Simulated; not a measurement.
A geometry from early in the relaxation of H2O on monolayer 1H WS2, one in a 3x3 cell, started at the site 'bridge S-S (span 3.2 Å)'.

Host crystal: monolayer 1H WS2, with a band gap (PBE, scalar-relativistic without spin-orbit coupling).

```yaml
crystal:
  lattice:
    - [9.56220, 0.00000, 0.00000]
    - [-4.78110, 8.28111, 0.00000]
    - [0.00000, 0.00000, 22.50000]
  atoms:
    - { symbol: W, position: [0.11111, 0.22222, 0.50000] }
    - { symbol: W, position: [0.11111, 0.55555, 0.50000] }
    - { symbol: W, position: [0.11111, 0.88889, 0.50000] }
    - { symbol: W, position: [0.44444, 0.22222, 0.50000] }
    - { symbol: W, position: [0.44444, 0.55555, 0.50000] }
    - { symbol: W, position: [0.44444, 0.88889, 0.50000] }
    - { symbol: W, position: [0.77778, 0.22222, 0.50000] }
    - { symbol: W, position: [0.77778, 0.55555, 0.50000] }
    - { symbol: W, position: [0.77778, 0.88889, 0.50000] }
    - { symbol: S, position: [0.22222, 0.11111, 0.56983] }
    - { symbol: S, position: [0.22222, 0.44444, 0.56983] }
    - { symbol: S, position: [0.22222, 0.77778, 0.56983] }
    - { symbol: S, position: [0.55556, 0.11111, 0.56983] }
    - { symbol: S, position: [0.55556, 0.44444, 0.56983] }
    - { symbol: S, position: [0.55556, 0.77778, 0.56983] }
    - { symbol: S, position: [0.88889, 0.11111, 0.56983] }
    - { symbol: S, position: [0.88889, 0.44444, 0.56983] }
    - { symbol: S, position: [0.88889, 0.77778, 0.56983] }
    - { symbol: S, position: [0.22222, 0.11111, 0.43017] }
    - { symbol: S, position: [0.22222, 0.44444, 0.43017] }
    - { symbol: S, position: [0.22222, 0.77778, 0.43017] }
    - { symbol: S, position: [0.55556, 0.11111, 0.43017] }
    - { symbol: S, position: [0.55556, 0.44444, 0.43017] }
    - { symbol: S, position: [0.55556, 0.77778, 0.43017] }
    - { symbol: S, position: [0.88889, 0.11111, 0.43017] }
    - { symbol: S, position: [0.88889, 0.44444, 0.43017] }
    - { symbol: S, position: [0.88889, 0.77778, 0.43017] }
    - { symbol: O, position: [0.05556, 0.27778, 0.63294] }
    - { symbol: H, position: [0.16479, 0.37076, 0.63961] }
    - { symbol: H, position: [0.07181, 0.18480, 0.63961] }
```

Model: 30-atom slab, 2x2x1 mesh, Fermi-Dirac 0.01 eV, dipole correction, one frame; no symmetry held; no spin, no spin-orbit, no U, no dispersion correction.

### Question
Which of the free atoms feel forces over three tenths of the largest in PBE, and what are they? Held atoms (counted from 1): 5.

### Answer


```tsv
atom	Fx (eV/Å)	Fy	Fz
O28	-0.11	-0.81	5.55
S11	1.68	2.56	-4.07
S16	-1.03	-1.96	-2.43
```
